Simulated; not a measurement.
Defect migration in monoclinic HfO2: Si-vacancy pair (Si on one host Hf site, one O site vacant), charge state +2. Computed with PBE, PAW (plane waves to 420 eV).

Cell of 96 host sites held at the relaxed PBE lattice; the Γ point alone; Fermi-Dirac width 0.01 eV, spin-restricted; finite-size errors left in. No zero-point or tunnelling terms. Spin-orbit coupling is left out. The charge state is imposed; whether it is stable for some Fermi level was not computed. Forms of the defect that were not tried may lie lower. The start lies 0.31 eV above the lowest site run (PBE).

Barriers: single points on a 2×2×2 k-point mesh shifted by half a step at the bands' geometries.

The step: a nearby O atom hops onto the vacant site (Si-vacancy distance between ideal sites 2.05 Å before the hop and 2.07 Å after it); the atom moves 2.79 Å along (0.12, -0.48, 0.21) of the unit cell; the moving atom starts with neighbours Hf at 2.16, Hf at 2.23; Si at 1.76 Å and ends with Hf at 2.19; Si at 1.69 Å.

Question: What is the computed migration barrier of this step (PBE, PAW)?

Answer: 1.20 eV forward and 1.32 eV backward. At the saddle the moving atom has neighbours Si at 1.62 Å. The saddle point's order was not checked.
